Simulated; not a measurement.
Take GaN (space group P4_2/mnm, No. 136; a = 5.4704 Å, c = 3.1829 Å; a hypothetical phase, not in the database extracts checked) as the base.

The values are results of PBEsol, no spin-orbit coupling, not measurements.

Before the change:

- Gap between the host's bands = 1.87 eV

Perturbation: hole doping at 5.0×10^21 cm⁻³ (0.476 per cell), with a uniform compensating background at fixed cell and a 300 K Fermi–Dirac width.

Question: Predict the new gap between the host's bands.

Answer: The gap between the host's bands rises by 0.13 eV, from 1.87 eV to 2.00 eV.

Question: How does this affect the Fermi level from band edge?

Answer: The Fermi level relative to the doped band's edge (positive inside the band; to 0.05 eV) amounts to +0.35 eV.

Carriers are added with a uniform compensating background; total energy and stress of such cells depend on the potential's zero and are not compared; many-body gap narrowing is missing at this level. Stability against distortions was not tested.
